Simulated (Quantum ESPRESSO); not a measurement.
Output of a Quantum ESPRESSO run (abridged):

```
     Message from routine setup:
     using ibrav=0 with symmetry is DISCOURAGED, use correct ibrav instead
     G-vector sticks info
     --------------------
     sticks:   dense  smooth     PW     G-vecs:    dense   smooth      PW
     Sum        2001    1597    437                67043    47937    7123

     bravais-lattice index     =            0
     lattice parameter (alat)  =      10.0069  a.u.
     unit-cell volume          =    1002.0695 (a.u.)^3
     number of atoms/cell      =            6
     number of atomic types    =            2
     number of electrons       =        90.00
     number of Kohn-Sham states=           54
     kinetic-energy cutoff     =      50.0000  Ry
     charge density cutoff     =     250.0000  Ry
     scf convergence threshold =      1.0E-11
     mixing beta               =       0.7000
     number of iterations used =            8  plain     mixing
     Exchange-correlation= SLA  PW   PSX  PSC
                           (   1   4  10   8   0   0   0)

     crystal axes: (cart. coord. in units of alat)
               a(1) = (   1.000000   0.000000   0.000000 )
               a(2) = (   0.000000   1.000000   0.000000 )
               a(3) = (   0.000000   0.000000   1.000000 )

     reciprocal axes: (cart. coord. in units 2 pi/alat)
               b(1) = (  1.000000  0.000000  0.000000 )
               b(2) = (  0.000000  1.000000  0.000000 )
               b(3) = (  0.000000  0.000000  1.000000 )

     ./zn_pbesol_v1.uspp.F.UPF
     Pseudo is Ultrasoft, Zval = 20.0
     Using radial grid of  943 points,  6 beta functions with:
     Q(r) pseudized with  8 coefficients,  rinner =    1.100   1.100   1.100
                                                       1.100   1.100

     ./p_pbesol_v1.5.uspp.F.UPF
     Pseudo is Ultrasoft + core correction, Zval =  5.0
     Using radial grid of  903 points,  6 beta functions with:
     Q(r) pseudized with  8 coefficients,  rinner =    1.300   1.300   1.300
                                                       1.300   1.300

     atomic species   valence    mass     pseudopotential
     Zn               20.00    65.38000     Zn( 1.00)
     P                 5.00    30.97380     P ( 1.00)

     48 Sym. Ops., with inversion, found (24 have fractional translation)

   Cartesian axes

     site n.     atom                  positions (alat units)
         1        Zn     tau(   1) = (   0.2500000   0.7500000   0.7500000  )
         2        Zn     tau(   2) = (   0.7500000   0.7500000   0.2500000  )
         3        Zn     tau(   3) = (   0.7500000   0.2500000   0.7500000  )
         4        Zn     tau(   4) = (   0.2500000   0.2500000   0.2500000  )
         5        P      tau(   5) = (   0.0000000   0.0000000   0.0000000  )
         6        P      tau(   6) = (   0.5000000   0.5000000   0.5000000  )

     number of k points=    10  Methfessel-Paxton smearing, width (Ry)=  0.0147
                       cart. coord. in units 2pi/alat
        k(    1) = (   0.0000000   0.0000000   0.0000000), wk =   0.0160000
        k(    2) = (   0.0000000   0.0000000   0.2000000), wk =   0.0960000
        k(    3) = (   0.0000000   0.0000000   0.4000000), wk =   0.0960000
   [... 7 lines left out ...]

     Dense  grid:    67043 G-vectors     FFT dimensions: (  54,  54,  54)

     Smooth grid:    47937 G-vectors     FFT dimensions: (  48,  48,  48)

     Initial potential from superposition of free atoms

     starting charge      89.9992, renormalised to      90.0000

     Self-consistent Calculation

     iteration #  1     ecut=    50.00 Ry     beta= 0.70
     Davidson diagonalization with overlap
     ethr =  1.00E-02,  avg # of iterations =  4.1

     Threshold (ethr) on eigenvalues was too large:
     Diagonalizing with lowered threshold

     Davidson diagonalization with overlap
     ethr =  4.01E-04,  avg # of iterations =  2.7

     total energy              =   -1875.60392649 Ry
     estimated scf accuracy    <       0.36535545 Ry

     iteration #  2     ecut=    50.00 Ry     beta= 0.70
     Davidson diagonalization with overlap
     ethr =  4.06E-04,  avg # of iterations =  3.0

     total energy              =   -1875.69186027 Ry
     estimated scf accuracy    <       0.40375835 Ry

     iteration #  3     ecut=    50.00 Ry     beta= 0.70
     Davidson diagonalization with overlap
     ethr =  4.06E-04,  avg # of iterations =  2.0

     total energy              =   -1875.77179989 Ry
     estimated scf accuracy    <       0.00567591 Ry

   [... 6 blocks of this kind left out ...]

     iteration # 10     ecut=    50.00 Ry     beta= 0.70
     Davidson diagonalization with overlap
     ethr =  1.00E-13,  avg # of iterations =  5.1

     total energy              =   -1875.77338900 Ry
     estimated scf accuracy    <          1.3E-11 Ry

     iteration # 11     ecut=    50.00 Ry     beta= 0.70
     Davidson diagonalization with overlap
     ethr =  1.00E-13,  avg # of iterations =  1.1

     End of self-consistent calculation

          k = 0.0000 0.0000 0.0000 (  6031 PWs)   bands (ev):

  -120.0592-120.0592-120.0592-120.0592 -74.3798 -74.3798 -74.3796 -74.3796
   -74.3796 -74.3794 -74.3794 -74.3794 -74.3735 -74.3731 -74.3731 -74.3731
    -5.8481  -4.4488  -1.9100  -1.9100  -1.9100  -1.4057  -1.4057  -1.3988
    -1.3988  -1.3988  -1.2434  -1.2434  -1.2237  -1.2237  -1.2237  -1.2150
    -1.2150  -1.2150  -1.1475  -1.1475  -1.1475  -1.1106   2.0490   2.0490
     2.0490   3.3921   3.3921   3.3921   5.1639   5.6110   5.6110   9.6165
     9.6165   9.6165  10.3937  10.3937  10.3937  12.1617

          k = 0.0000 0.0000 0.2000 (  5983 PWs)   bands (ev):

  -120.0592-120.0592-120.0592-120.0592 -74.3797 -74.3797 -74.3796 -74.3795
   -74.3795 -74.3794 -74.3794 -74.3794 -74.3734 -74.3731 -74.3730 -74.3730
    -5.7409  -4.6279  -1.8772  -1.8772  -1.7451  -1.4082  -1.4082  -1.4057
    -1.3877  -1.3703  -1.2511  -1.2372  -1.2339  -1.2339  -1.2291  -1.2224
    -1.2215  -1.2215  -1.1645  -1.1538  -1.1538  -1.0868   1.7331   2.0899
     2.0899   2.6428   3.3689   3.3689   5.8538   6.0851   6.3966   8.9198
     8.9198   9.1785   9.5715  10.5944  10.5944  11.5228

   [... 8 blocks of this kind left out ...]

     the Fermi energy is     6.6658 ev

!    total energy              =   -1875.77338900 Ry
     estimated scf accuracy    <          3.1E-14 Ry
     smearing contrib. (-TS)   =      -0.00017834 Ry
     internal energy E=F+TS    =   -1875.77321066 Ry

     The total energy is F=E-TS. E is the sum of the following terms:
     one-electron contribution =   -1852.15842840 Ry
     hartree contribution      =     937.86491381 Ry
     xc contribution           =    -178.16813514 Ry
     ewald contribution        =    -783.31156093 Ry

     convergence has been achieved in  11 iterations

     Forces acting on atoms (cartesian axes, Ry/au):

     atom    1 type  1   force =     0.00000000   -0.00000000    0.00000000
   [... zero for the other atoms too ...]

     Total force =     0.000000     Total SCF correction =     0.000000

          total   stress  (Ry/bohr**3)                   (kbar)     P=      -30.99
  -0.00021068   0.00000000   0.00000000          -30.99        0.00        0.00
   0.00000000  -0.00021068   0.00000000            0.00      -30.99        0.00
   0.00000000   0.00000000  -0.00021068            0.00        0.00      -30.99

   JOB DONE.
```

Task: Reconstruct the input of this run.

Result: Other spellings and defaults could give the same log, and not every line can be read from it. The input that was run (DFT, PBEsol, plane waves, GBRV 1.5 ultrasoft (PBESOL) pseudopotentials):

```fortran
&CONTROL
   calculation = 'scf',
   prefix = 'Zn2P',
   outdir = './tmp',
   pseudo_dir = './',
   tprnfor = .true.,
   tstress = .true.,
/
&SYSTEM
   ibrav = 0,
   nat = 6,
   ntyp = 2,
   ecutwfc = 50,
   ecutrho = 250,
   occupations = 'smearing',
   smearing = 'mp',
   degauss = 0.0147,
/
&ELECTRONS
   conv_thr = 1.0e-11,
   mixing_beta = 0.7,
/
ATOMIC_SPECIES
Zn    65.3800  zn_pbesol_v1.uspp.F.UPF
P     30.9738  p_pbesol_v1.5.uspp.F.UPF
ATOMIC_POSITIONS {crystal}
Zn    0.2500000000    0.7500000000    0.7500000000
Zn    0.7500000000    0.7500000000    0.2500000000
Zn    0.7500000000    0.2500000000    0.7500000000
Zn    0.2500000000    0.2500000000    0.2500000000
P     0.0000000000    0.0000000000    0.0000000000
P     0.5000000000    0.5000000000    0.5000000000
K_POINTS {automatic}
5 5 5  0 0 0
CELL_PARAMETERS {angstrom}
   5.2954200000     0.0000000000     0.0000000000
   0.0000000000     5.2954200000     0.0000000000
   0.0000000000     0.0000000000     5.2954200000
```

The starting cell comes from a database of computed structures (which also holds hypothetical and non-ambient phases and stackings), without a prior relaxation at this level. With a pressure of about -3 GPa the cell is away from its equilibrium volume at this level. The run gives no clean gap (levels at the Fermi energy touch, overlap or are partly filled at this smearing), which alone does not show that the compound is a metal.
